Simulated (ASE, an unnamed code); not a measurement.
A thermal frame of Si2Ni, cell Si64Ni32, first heated far above this temperature, then brought to it [in the CHGNet run: it was liquid; mean temperature 1352 K (target 1370 K); density 4.25 g/cm³, volume +13 % from the start crystal's; mean pressure -0.7 GPa against a target of 0], from MD with the machine-learned potential CHGNet 0.3.0 in ASE at 1370 K. Level of theory: PBE (plane waves, PAW; the unnamed code).

```yaml
plane_wave_cutoff: 420 eV
k-points: one point, (1/4, 1/4, 1/4)
Fermi-Dirac width: 0.118 eV
spin: not polarised; no spin-orbit coupling
```

A check of the k-sampling: on the last frame of the same run a denser mesh moved the PBE forces by 0.054 eV/Å rms, the static pressure by 0.06 GPa and the free energy by 4 meV/atom.

```
CELL_PARAMETERS angstrom
     11.28579     0.00000     0.00000
      0.00000    11.28579     0.00000
      0.00000     0.00000    11.28579
ATOMIC_POSITIONS crystal
  Si 0.23090 0.45412 0.39209
  Si 0.24746 0.31091 0.18050
  Ni 0.87840 0.35782 0.00270
  Si 0.63495 0.28127 0.90155
  Si 0.24100 0.43355 0.03061
  Ni 0.40801 0.37097 0.31065
  Si 0.59801 0.28272 0.19664
  Si 0.51418 0.82271 0.02665
  Ni 0.43891 0.70025 0.17878
  Si 0.29107 0.05174 0.81639
  Si 0.32524 0.66605 0.49750
  Ni 0.09934 0.30193 0.96501
  Si 0.40485 0.16628 0.65356
  Si 0.25003 0.42258 0.78541
  Ni 0.08695 0.98329 0.63389
  Si 0.38765 0.13568 0.32785
  Si 0.63686 0.71889 0.87570
  Ni 0.16128 0.41819 0.59827
  Si 0.58132 0.38174 0.52104
  Si 0.40132 0.96411 0.63638
  Ni 0.78506 0.14329 0.74570
  Si 0.08208 0.28183 0.73288
  Si 0.42418 0.58990 0.00734
  Ni 0.23203 0.95976 0.30713
  Si 0.06318 0.90233 0.40718
  Si 0.43314 0.09051 0.13225
  Ni 0.97559 0.70341 0.11410
  Si 0.91825 0.18497 0.07097
  Si 0.47268 0.90123 0.42052
  Ni 0.45194 0.39854 0.92428
  Si 0.37235 0.90102 0.14709
  Si 0.15394 0.08562 0.18943
  Ni 0.31248 0.57702 0.68385
  Si 0.84636 0.83098 0.42178
  Si 0.93851 0.07085 0.51792
  Ni 0.20668 0.84294 0.03048
  Si 0.12417 0.92210 0.86388
  Si 0.87653 0.32917 0.82053
  Ni 0.80917 0.63348 0.39162
  Si 0.63920 0.61814 0.48056
  Si 0.57568 0.84544 0.70751
  Ni 0.51569 0.67053 0.63988
  Si 0.86728 0.55715 0.71609
  Si 0.01081 0.70048 0.89014
  Ni 0.03349 0.45309 0.44036
  Si 0.58084 0.98303 0.93401
  Si 0.75202 0.89693 0.81286
  Ni 0.32288 0.24402 0.48189
  Si 0.34668 0.42290 0.56341
  Si 0.76992 0.41833 0.16178
  Ni 0.25362 0.85354 0.51177
  Si 0.78104 0.88342 0.20466
  Si 0.03500 0.49096 0.01074
  Ni 0.63613 0.25132 0.38060
  Si 0.24738 0.16930 0.02943
  Si 0.59941 0.72698 0.30294
  Ni 0.14073 0.60022 0.25952
  Si 0.76373 0.11169 0.93072
  Si 0.99476 0.51169 0.21579
  Ni 0.04105 0.04815 0.00894
  Si 0.24929 0.65837 0.10166
  Si 0.48504 0.50944 0.74086
  Ni 0.40868 0.91959 0.83644
  Si 0.43668 0.57394 0.32876
  Si 0.83890 0.47839 0.51563
  Ni 0.72938 0.79353 0.03429
  Si 0.92866 0.35006 0.31799
  Si 0.90328 0.77457 0.65429
  Ni 0.82197 0.94420 0.63376
  Si 0.11961 0.23810 0.52223
  Si 0.76743 0.22969 0.52282
  Ni 0.12578 0.27132 0.32835
  Si 0.39129 0.70949 0.81624
  Si 0.09189 0.56812 0.71933
  Ni 0.63956 0.58070 0.03156
  Si 0.79796 0.64582 0.18323
  Si 0.97975 0.08726 0.77637
  Ni 0.66417 0.45710 0.34252
  Si 0.12074 0.78355 0.62000
  Si 0.05289 0.89403 0.18132
  Ni 0.59677 0.14733 0.05649
  Si 0.03615 0.67845 0.45750
  Si 0.89288 0.90255 0.00480
  Ni 0.21004 0.73295 0.83953
  Si 0.60419 0.08347 0.41270
  Si 0.26654 0.76539 0.30215
  Ni 0.55496 0.28135 0.72181
  Si 0.56032 0.49513 0.17474
  Si 0.23811 0.06272 0.47619
  Ni 0.82681 0.70073 0.83830
  Si 0.43421 0.20652 0.87641
  Si 0.72629 0.09173 0.21324
  Ni 0.74623 0.38550 0.66527
  Si 0.72100 0.50152 0.85101
  Si 0.93635 0.11575 0.28416
  Ni 0.67431 0.92231 0.38064
```

Q: Give the forces on atoms 13, 39, 42, 49, 55, 57, 58, 62, 75, 83 (eV/Å), the static pressure (no kinetic part).

A: 
```
atom              Fx Fy Fz
----  --------------------
Si13   -0.179 0.761 -0.197
Ni39   0.699 -0.025 -0.482
Ni42  -0.062 -0.039 -0.493
Si49    2.941 -0.187 0.129
Si55   0.490 -0.408 -1.629
Ni57     2.318 1.931 2.083
Si58    0.395 -0.060 1.342
Si62    1.247 -1.997 1.063
Ni75    1.193 0.481 -1.137
Si83    0.754 0.103 -0.093
```
- static pressure (no kinetic part) = 0.35 GPa
